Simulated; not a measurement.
## Ge vacancy + 1 H in rutile GeO2

Computed with PBE, PAW (plane waves to 420 eV). The supercell holds 72 host sites (2×2×3 repeats of the unit cell), with a 2×2×2 shifted k-point sampling for the final energies. Sites at the start: the Ge site; 1 H on the vacancy's neighbours. Energies of charged states are corrected for periodic images (point charge plus alignment at distant sites). Dielectric constants: PBE linear response of the host. These values are not converged in cell size to better than tenths of an eV.  Spin–orbit coupling is left out. Each charge was run from one starting moment only (1 μB at charges 0 and −2, none at −1 and −3), so states of higher spin weren't tried.

```tsv
charge	moment (μB)	largest move off a lattice site (Å)	image correction with alignment (eV)
0†	1.0	0.09	0.00
−1*	not spin-polarised	0.11	–
−2†	1.0	0.11	1.30
−3	not spin-polarised	0.15	2.24
```

* At this level the carrier isn't localised at the defect: at charge −1 holes occupy the valence band. This cell gives such a state no level. PBE tends to spread holes on oxygen too widely, so this doesn't show that the defect is shallow.

† Not settled in this cell, so no level is given: charge 0: a level filled in part, level within 0.1 eV of a band edge or past it; charge −2: carriers not clearly localised.

Flagged in the runs: a doubtful potential alignment, a host whose relaxation on this sampling wasn't shown to rest, a strain field that reaches the edge of the cell.
